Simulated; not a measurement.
Response to strain in K3Sb

Take K3Sb (space group P6_3/mmc, No. 194) as the base.

```yaml
crystal:
  lattice:
    - [6.01479, 0.00000, 0.00000]
    - [-3.00740, 5.20897, 0.00000]
    - [0.00000, 0.00000, 10.67683]
  atoms:
    - { symbol: Sb, position: [0.33333, 0.66667, 0.25000] }
    - { symbol: Sb, position: [0.66667, 0.33333, 0.75000] }
    - { symbol: K, position: [0.00000, 0.00000, 0.25000] }
    - { symbol: K, position: [0.00000, 0.00000, 0.75000] }
    - { symbol: K, position: [0.33333, 0.66667, 0.58169] }
    - { symbol: K, position: [0.66667, 0.33333, 0.08169] }
    - { symbol: K, position: [0.33333, 0.66667, 0.91831] }
    - { symbol: K, position: [0.66667, 0.33333, 0.41831] }
```

Cartesian axes are those of the cell as printed.

Strains are applied to the cell and any free atomic positions relax.

Calculations: DFT with PBEsol, PAW potentials and a 420 eV plane-wave cutoff, no spin-orbit coupling.

Notes on the quantities. pressure: mean of the normal stresses, compression positive; energy relative to the base: free energy F.

```json
[
 {"variant": "base", "pressure": "0.00 GPa", "volume per atom": "41.81 Å³", "band gap": "0.43 eV", "energy relative to the base": "0 meV/atom"},
 {"variant": "uniaxial strain ε_xx = −3.00 %", "pressure": "0.45 GPa", "volume per atom": "40.56 Å³", "band gap": "[?]", "energy relative to the base": "+3.2 meV/atom"},
 {"variant": "uniaxial strain ε_xx = −2.25 %", "pressure": "[?]", "volume per atom": "40.87 Å³", "band gap": "0.41 eV", "energy relative to the base": "+1.8 meV/atom"},
 {"variant": "uniaxial strain ε_xx = −1.50 %", "pressure": "[?]", "volume per atom": "41.19 Å³", "band gap": "0.41 eV", "energy relative to the base": "[?]"},
 {"variant": "uniaxial strain ε_xx = −0.75 %", "pressure": "0.11 GPa", "volume per atom": "41.50 Å³", "band gap": "0.42 eV", "energy relative to the base": "+0.2 meV/atom"}
]
```

Task: What belongs in the blanks?

Result: 
- uniaxial strain ε_xx = −3.00 %, band gap: 0.40 eV
- uniaxial strain ε_xx = −2.25 %, pressure: 0.33 GPa
- uniaxial strain ε_xx = −1.50 %, pressure: 0.22 GPa
- uniaxial strain ε_xx = −1.50 %, energy relative to the base: +0.8 meV/atom

With Sb present, leaving out spin-orbit coupling can change the band edges. Stability against distortions was not tested.
